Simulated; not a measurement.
# V_Se (trigonal Se host)

The numbers are results of PBE-D3(BJ), PAW (plane waves to 420 eV), not measurements. Cell and caveats: 54-site cell; 2×2×2 Γ-centred k-points; start: the Se site; not converged in cell size; flagged in the runs: a host whose relaxation on this sampling wasn't shown to rest.

Neighbours after relaxation, in Å: of the emptied site: Se 2.27, Se 2.27, Se 3.15, Se 3.15, Se 3.16, Se 3.16.

Formation energies E_f are those of the neutral cell. Chemical conditions: host crystal and elements as references (Δμ(Se) = 0.00 eV; only phases computed here count, gases as isolated molecules at 0 K). Reference phases: Se: trigonal Se.

```tsv
charge	moment (μB)	point group	largest move off a lattice site (Å)	E_f, host crystal and elements as references (eV)
0	not spin-polarised	C2	0.19	1.29
```

Point groups are those of the whole cell at tolerances of 0.03 and 0.1 Å ("near" where only the looser one holds); none is given for unsettled states.

No usable result was obtained for charge +2, +1, −1.

Flagged in the runs: a host whose relaxation on this sampling wasn't shown to rest.

All states together cost about 5 core-hours (a rough figure).
